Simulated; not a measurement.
Hypothetical R3c PbZrO3: pressure series

Take PbZrO3 (space group R3c, No. 161; a = 5.9120 Å, c = 14.6973 Å (hexagonal axes); a hypothetical phase, not in the database extracts checked) as the base.

Cell and atoms are relaxed at each pressure.

Level of theory: plane-wave PAW DFT at the PBE level (unnamed code 420 eV), no spin-orbit coupling.

| pressure (GPa) | volume per atom (Å³/atom) |
|---|---|
| -2 | 15.314 |
| -1 | 15.036 |
| 0 | 14.829 |
| 0.7 | 14.709 |
| 1.5 | 14.585 |
| 3 | 14.382 |
| 5 | 14.153 |
| 7.5 | ? |
| 10 | 13.688 |

**Question.** Fit the third-order Birch–Murnaghan form P(V) = (3B₀/2)[(V₀/V)^(7/3) − (V₀/V)^(5/3)]·[1 + (3/4)(B₀′ − 4)((V₀/V)^(2/3) − 1)] (squares taken in P) to the rows shown and predict the withheld row.

**Answer.** Least squares on the printed values gives V₀ = 14.838 Å³/atom, B₀ = 79.4 GPa, B₀′ = 12.0; this predicts 13.899 Å³/atom, and the run gives 13.905 Å³/atom, 0.006 higher.

Load acts through the strain it causes; cell and atoms are relaxed under it. No phonon test of stability was made. No other phases were tried under pressure.
